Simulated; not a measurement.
An input (r2SCAN/PAW, spin-orbit coupling left out):

Input:
```yaml
crystal:
  lattice:
    - [0, 2.0514399292, 2.0514399292]
    - [2.0514399292, 0, 2.0514399292]
    - [2.0514399292, 2.0514399292, 0]
  atoms:
    - { symbol: N, position: [0, 0, 0], spin: 0 }
    - { symbol: V, position: [0.5, 0.5, 0.5], spin: 0.3 }
basis: { ecutwfc: 500, ecutrho_ratio: 4, xc_grid: 4, fft_grid_basis: typed }
kpoints: { mp_grid: { grid: [19, 19, 19] } }
hamiltonian:
  xc: r2scan
  dispersion: none
  pseudopotentials: { kind: paw }
magnetization: { spin_polarized: true }
scf: { occupations: { method: fermi_dirac, width: 0.05 } }
output: { forces: true, stress: true }
checkpoint: { write: state.ck, write_every: 1000 }
```

Task: Which set-up lines will the program print for symmetry, k-points, plane waves at Γ and bands?

Result: Space group Fm-3m (ITA 225) with 48 operations, k-points 220 of 6859, 411 plane waves at Γ, 14 bands.

The magnetic state is the one reached from the starting moments; lower states were not searched for. A substituted structure can be a hypothetical phase: it was relaxed in the symmetry of its start and not tested for stability. This run keeps a small moment, 0.36 μB per cell, nearly all of it on V.
